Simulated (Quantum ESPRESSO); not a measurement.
Output of a Quantum ESPRESSO run (abridged):

```
     G-vector sticks info
     --------------------
     sticks:   dense  smooth     PW     G-vecs:    dense   smooth      PW
     Sum        1801    1429    421                50629    36085    5673

     bravais-lattice index     =            2
     lattice parameter (alat)  =      16.1802  a.u.
     unit-cell volume          =    1058.9958 (a.u.)^3
     number of atoms/cell      =            3
     number of atomic types    =            2
     number of electrons       =        24.00
     number of Kohn-Sham states=           16
     kinetic-energy cutoff     =      40.0000  Ry
     charge density cutoff     =     200.0000  Ry
     scf convergence threshold =      1.0E-08
     mixing beta               =       0.5000
     number of iterations used =            8  plain     mixing
     Exchange-correlation= SLA  PZ   NOGX NOGC
                           (   1   1   0   0   0   0   0)

     crystal axes: (cart. coord. in units of alat)
               a(1) = (  -0.500000   0.000000   0.500000 )
               a(2) = (   0.000000   0.500000   0.500000 )
               a(3) = (  -0.500000   0.500000   0.000000 )

     reciprocal axes: (cart. coord. in units 2 pi/alat)
               b(1) = ( -1.000000 -1.000000  1.000000 )
               b(2) = (  1.000000  1.000000  1.000000 )
               b(3) = ( -1.000000  1.000000 -1.000000 )

     ./rb_lda_v1.uspp.F.UPF
     Pseudo is Ultrasoft + core correction, Zval =  9.0
     Using radial grid of  881 points,  6 beta functions with:
     Q(r) pseudized with  8 coefficients,  rinner =    1.900   1.900   1.900
                                                       1.900   1.900

     ./te_lda_v1.uspp.F.UPF
     Pseudo is Ultrasoft + core correction, Zval =  6.0
     Using radial grid of  891 points,  5 beta functions with:
     Q(r) pseudized with  6 coefficients,  rinner =    1.800   1.800   1.800
                                                       1.800   1.800

     atomic species   valence    mass     pseudopotential
     Rb                9.00    85.46780     Rb( 1.00)
     Te                6.00   127.60000     Te( 1.00)

     48 Sym. Ops., with inversion, found

     point group O_h (m-3m)
     there are 10 classes
   Cartesian axes

     site n.     atom                  positions (alat units)
         1        Rb     tau(   1) = (  -0.2500000   0.2500000   0.2500000  )
         2        Rb     tau(   2) = (  -0.7500000   0.7500000   0.7500000  )
         3        Te     tau(   3) = (   0.0000000   0.0000000   0.0000000  )

   Crystallographic axes

     site n.     atom                  positions (cryst. coord.)
         1        Rb     tau(   1) = (  0.2500000  0.2500000  0.2500000  )
         2        Rb     tau(   2) = (  0.7500000  0.7500000  0.7500000  )
         3        Te     tau(   3) = (  0.0000000  0.0000000  0.0000000  )

     number of k points=    16  Fermi-Dirac smearing, width (Ry)=  0.0015
                       cart. coord. in units 2pi/alat
        k(    1) = (   0.0000000   0.0000000   0.0000000), wk =   0.0092593
        k(    2) = (  -0.1666667   0.1666667  -0.1666667), wk =   0.0740741
        k(    3) = (  -0.3333333   0.3333333  -0.3333333), wk =   0.0740741
   [... 13 lines left out ...]

     Dense  grid:    50629 G-vectors     FFT dimensions: (  54,  54,  54)

     Smooth grid:    36085 G-vectors     FFT dimensions: (  48,  48,  48)

     Initial potential from superposition of free atoms

     starting charge      22.9911, renormalised to      24.0000

     negative rho (up, down):  1.315E-01 0.000E+00

     Self-consistent Calculation

     iteration #  1     ecut=    40.00 Ry     beta= 0.50
     Davidson diagonalization with overlap

---- Real-time Memory Report at c_bands before calling an iterative solver
           205 MiB given to the printing process from OS
            55 MiB allocation reported by mallinfo(arena+hblkhd)
------------------
     ethr =  1.00E-02,  avg # of iterations =  2.8

     negative rho (up, down):  1.258E-01 0.000E+00

     total energy              =    -133.21810898 Ry
     estimated scf accuracy    <       0.32635008 Ry

     iteration #  2     ecut=    40.00 Ry     beta= 0.50
     Davidson diagonalization with overlap

---- Real-time Memory Report at c_bands before calling an iterative solver
           238 MiB given to the printing process from OS
            74 MiB allocation reported by mallinfo(arena+hblkhd)
------------------
     ethr =  1.36E-03,  avg # of iterations =  2.0

     negative rho (up, down):  1.258E-01 0.000E+00

     total energy              =    -133.28349220 Ry
     estimated scf accuracy    <       0.02560615 Ry

     iteration #  3     ecut=    40.00 Ry     beta= 0.50
     Davidson diagonalization with overlap

---- Real-time Memory Report at c_bands before calling an iterative solver
           240 MiB given to the printing process from OS
            76 MiB allocation reported by mallinfo(arena+hblkhd)
------------------
     ethr =  1.07E-04,  avg # of iterations =  2.4

     negative rho (up, down):  1.265E-01 0.000E+00

     total energy              =    -133.28654761 Ry
     estimated scf accuracy    <       0.00249434 Ry

   [... 4 blocks of this kind left out ...]

     iteration #  8     ecut=    40.00 Ry     beta= 0.50
     Davidson diagonalization with overlap

---- Real-time Memory Report at c_bands before calling an iterative solver
           245 MiB given to the printing process from OS
            81 MiB allocation reported by mallinfo(arena+hblkhd)
------------------
     ethr =  6.37E-10,  avg # of iterations =  3.9

     negative rho (up, down):  1.263E-01 0.000E+00

     total energy              =    -133.28684736 Ry
     estimated scf accuracy    <       0.00000004 Ry

     iteration #  9     ecut=    40.00 Ry     beta= 0.50
     Davidson diagonalization with overlap

---- Real-time Memory Report at c_bands before calling an iterative solver
           246 MiB given to the printing process from OS
            82 MiB allocation reported by mallinfo(arena+hblkhd)
------------------
     ethr =  1.71E-10,  avg # of iterations =  2.0

     negative rho (up, down):  1.263E-01 0.000E+00

     End of self-consistent calculation

          k = 0.0000 0.0000 0.0000 (  4573 PWs)   bands (ev):

   -24.4239 -24.3866  -8.6167  -8.6167  -8.6167  -8.4332  -8.4332  -8.4332
    -6.6832   1.7517   1.7517   1.7517   3.6041   6.1901   6.1901   8.1658

     occupation numbers
     1.0000   1.0000   1.0000   1.0000   1.0000   1.0000   1.0000   1.0000
     1.0000   1.0000   1.0000   1.0000   0.0000   0.0000   0.0000   0.0000

          k =-0.1667 0.1667-0.1667 (  4510 PWs)   bands (ev):

   -24.4213 -24.3891  -8.6132  -8.6060  -8.6060  -8.4750  -8.4469  -8.4469
    -6.6294   1.5699   1.7827   1.7827   4.1154   6.2309   6.2309   7.5656

     occupation numbers
     1.0000   1.0000   1.0000   1.0000   1.0000   1.0000   1.0000   1.0000
     1.0000   1.0000   1.0000   1.0000   0.0000   0.0000   0.0000   0.0000

   [... 14 blocks of this kind left out ...]

     the Fermi energy is     3.2112 ev

!    total energy              =    -133.28684737 Ry
     estimated scf accuracy    <          1.2E-09 Ry
     smearing contrib. (-TS)   =      -0.00000000 Ry
     internal energy E=F+TS    =    -133.28684737 Ry

     The total energy is F=E-TS. E is the sum of the following terms:
     one-electron contribution =     -41.33386897 Ry
     hartree contribution      =      26.26117046 Ry
     xc contribution           =     -40.49229703 Ry
     ewald contribution        =     -77.72185182 Ry

     convergence has been achieved in   9 iterations

     negative rho (up, down):  1.263E-01 0.000E+00

     Forces acting on atoms (cartesian axes, Ry/au):

     atom    1 type  1   force =     0.00000000    0.00000000   -0.00000000
   [... zero for the other atoms too ...]

     Total force =     0.000000     Total SCF correction =     0.000000

     negative rho (up, down):  1.263E-01 0.000E+00
          total   stress  (Ry/bohr**3)                   (kbar)     P=      -12.75
  -0.00008666  -0.00000000  -0.00000000          -12.75       -0.00       -0.00
  -0.00000000  -0.00008666   0.00000000           -0.00      -12.75        0.00
  -0.00000000   0.00000000  -0.00008666           -0.00        0.00      -12.75

   JOB DONE.
```

Task: Write an input that gives this output.

Result: Other spellings and defaults could give the same log, and not every line can be read from it. The input that was run (DFT, LDA (PZ), plane waves, GBRV 1.5 ultrasoft (LDA) pseudopotentials):

```fortran
&control
    calculation = 'scf',
    prefix = 'rb2te',
    outdir = './work',
    pseudo_dir = './',
    verbosity = 'high',
    tprnfor = .true.,
    tstress = .true.,
/
&system
    ibrav = 2,
    celldm(1) = 16.18023192,
    nat = 3,
    ntyp = 2,
    ecutwfc = 40,
    ecutrho = 200,
    occupations = 'smearing',
    smearing = 'fermi-dirac',
    degauss = 0.00147,
/
&electrons
    conv_thr = 1e-8,
    mixing_beta = 0.5,
/
ATOMIC_SPECIES
Rb    85.4678  rb_lda_v1.uspp.F.UPF
Te   127.6000  te_lda_v1.uspp.F.UPF
ATOMIC_POSITIONS angstrom
Rb   -2.14055250    2.14055250    2.14055250
Rb   -6.42165750    6.42165750    6.42165750
Te    0.00000000    0.00000000    0.00000000
K_POINTS automatic
6 6 6  0 0 0
```

The starting cell comes from a database of computed structures (which also holds hypothetical and non-ambient phases and stackings), without a prior relaxation at this level.
